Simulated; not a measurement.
## Pressure series in Li3N

The reference is Li₃N (space group P6/mmm, No. 191; a = 3.6071 Å, c = 3.8446 Å).

Cell and atoms are relaxed at each pressure.

Level of theory: Kohn–Sham DFT with the PBEsol functional, run with PAW and 420 eV plane waves, no spin-orbit coupling.

```json
[
 {"case": "base", "band gap": "1.09 eV", "shortest interatomic distance": "1.922 Å"},
 {"case": "pressure −2 GPa", "band gap": "0.98 eV", "shortest interatomic distance": "1.948 Å"},
 {"case": "pressure −1 GPa", "band gap": "1.04 eV", "shortest interatomic distance": "1.935 Å"},
 {"case": "pressure 0.3 GPa", "band gap": "1.10 eV", "shortest interatomic distance": "1.919 Å"},
 {"case": "pressure 0.7 GPa", "band gap": "?", "shortest interatomic distance": "?"},
 {"case": "pressure 1.5 GPa", "band gap": "1.10 eV", "shortest interatomic distance": "1.905 Å"},
 {"case": "pressure 3 GPa", "band gap": "1.09 eV", "shortest interatomic distance": "1.890 Å"},
 {"case": "pressure 5 GPa", "band gap": "1.07 eV", "shortest interatomic distance": "1.871 Å"},
 {"case": "pressure 7.5 GPa", "band gap": "1.06 eV", "shortest interatomic distance": "1.851 Å"},
 {"case": "pressure 10 GPa", "band gap": "1.04 eV", "shortest interatomic distance": "1.832 Å"}
]
```

### Question
What belongs in the blanks?

### Answer

- pressure 0.7 GPa, band gap: 1.11 eV
- pressure 0.7 GPa, shortest interatomic distance: 1.914 Å

Load acts through the strain it causes; cell and atoms are relaxed under it. Whether these cells are dynamically stable was not tested. Competing high-pressure phases were not computed.
